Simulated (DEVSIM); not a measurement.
Structure: TiN/TiO2/p-In0.53Ga0.47As capacitor, at 300 K.

| layer (left to right) | material | thickness (nm) | Na (cm⁻³) |
|---|---|---|---|
| 1 | TiO2 | 3.80 | - |
| 2 | In0.53Ga0.47As | 6600 | 7.4e15 |

Metal gate on the left, work function 4.7 eV. Fixed charge at the semiconductor interface -2.2e11 cm⁻² (in units of +e); no interface traps.

The device is made up for the run: typed textbook-type constants, with dimensions and the other settings drawn at random. Values at 300 K.

| parameter | TiO2 | In0.53Ga0.47As |
|---|---|---|
| gap (eV) | 3.2 | 0.74 |
| affinity (eV) | 3.9 | 4.51 |
| permittivity | 60 | 13.9 |
| Nc (cm⁻³) | - | 2.1e17 |
| Nv (cm⁻³) | - | 7.7e18 |

Simulated with DEVSIM: 1D Poisson equation in equilibrium, Boltzmann statistics, complete ionisation; no quantum confinement or tunnelling. Metal contacts follow the ideal Schottky-Mott rule: no Fermi-level pinning, no interface dipoles.

Tabulate band edges, carrier densities and field at -0.1 V on the gate.

Energies count from the Fermi level of the right contact; mesh points crowd at the junctions.

```tsv
x (μm)	Ec (eV)	Ev (eV)	n (cm⁻³)	p (cm⁻³)	field (V/cm)
0.000	0.900	-2.300	< 1e2	< 1e2	12000
0.001114	0.901	-2.299	< 1e2	< 1e2	12000
0.002442	0.903	-2.297	< 1e2	< 1e2	12000
0.003620	0.904	-2.296	< 1e2	< 1e2	12000
0.005537	0.298	-0.442	2.1e12	2.9e11	21000
0.009174	0.306	-0.434	1.5e12	3.9e11	21000
0.01689	0.322	-0.418	8.3e11	7.3e11	20000
0.04478	0.375	-0.365	1.1e11	5.6e12	18000
0.09769	0.454	-0.286	5.0e9	1.2e14	12000
0.2099	0.540	-0.200	1.8e8	3.3e15	3600
0.4701	0.560	-0.180	8.1e7	7.4e15	31
1.385	0.560	-0.180	8.1e7	7.4e15	≈ 0
3.121	0.560	-0.180	8.1e7	7.4e15	≈ 0
4.985	0.560	-0.180	8.1e7	7.4e15	≈ 0
6.057	0.560	-0.180	8.1e7	7.4e15	≈ 0
6.362	0.560	-0.180	8.1e7	7.4e15	≈ 0
6.494	0.560	-0.180	8.1e7	7.4e15	≈ 0
6.556	0.560	-0.180	8.1e7	7.4e15	≈ 0
6.588	0.560	-0.180	8.1e7	7.4e15	≈ 0
6.598	0.560	-0.180	8.1e7	7.4e15	≈ 0
6.602	0.560	-0.180	8.1e7	7.4e15	≈ 0
6.604	0.560	-0.180	8.1e7	7.4e15	≈ 0
```
